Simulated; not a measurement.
**Response to strain in NaCl**

The reference is NaCl in the rock salt structure (space group Fm-3m, No. 225).

```xyz
2
Lattice="0.0000 2.8007 2.8007 2.8007 0.0000 2.8007 2.8007 2.8007 0.0000" Properties=species:S:1:pos:R:3 pbc="T T T"
Na     0.0000     0.0000     0.0000
Cl     2.8007     2.8007     2.8007
```

Strains are applied to the cell and any free atomic positions relax.

Level of theory: PBEsol, scalar-relativistic without spin-orbit coupling.

```json
[
 {"isotropic strain (%)": "-2.5", "pressure (GPa)": "2.4"},
 {"isotropic strain (%)": "-2", "pressure (GPa)": "1.8"},
 {"isotropic strain (%)": "-1.5", "pressure (GPa)": "?"},
 {"isotropic strain (%)": "-1", "pressure (GPa)": "0.8"},
 {"isotropic strain (%)": "-0.5", "pressure (GPa)": "0.4"},
 {"isotropic strain (%)": "0", "pressure (GPa)": "0.0"},
 {"isotropic strain (%)": "0.5", "pressure (GPa)": "-0.4"},
 {"isotropic strain (%)": "2.5", "pressure (GPa)": "-1.6"},
 {"isotropic strain (%)": "3", "pressure (GPa)": "-1.9"}
]
```

Question: Fit P = P₀ − Bδ + Cδ² with δ = (1 + ε)³ − 1 to the rows shown and predict the withheld row.

Answer: Least squares on the printed values gives P₀ = 0.0 GPa, B = 27.0 GPa, C = 76.5 GPa (largest residual 0.0 GPa); this predicts 1.3 GPa, and the run gives 1.3 GPa, in agreement.

Stability against distortions was not tested.
